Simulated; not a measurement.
# MgO: response to strain

Base system: MgO in the rock salt structure (space group Fm-3m, No. 225; a = 4.254 Å). Axes: x, y, z lie along the cube axes.

Strains are applied to the cell and any free atomic positions relax.

Method: PBE/PAW, no spin-orbit coupling.

Candidates:
(a) tensor shear ε_xy = +0.86 %
(b) tensor shear ε_xy = +0.57 %
(c) tensor shear ε_xy = +1.71 %
(d) tensor shear ε_xy = +0.29 %

Base values:

* **Band gap**: 4.46 eV

Question: Order them by band gap, lowest first.

Answer: (c) tensor shear ε_xy = +1.71 % (4.32 eV), (a) tensor shear ε_xy = +0.86 % (4.39 eV), (b) tensor shear ε_xy = +0.57 % (4.42 eV), (d) tensor shear ε_xy = +0.29 % (4.44 eV)

No phonon test of stability was made.
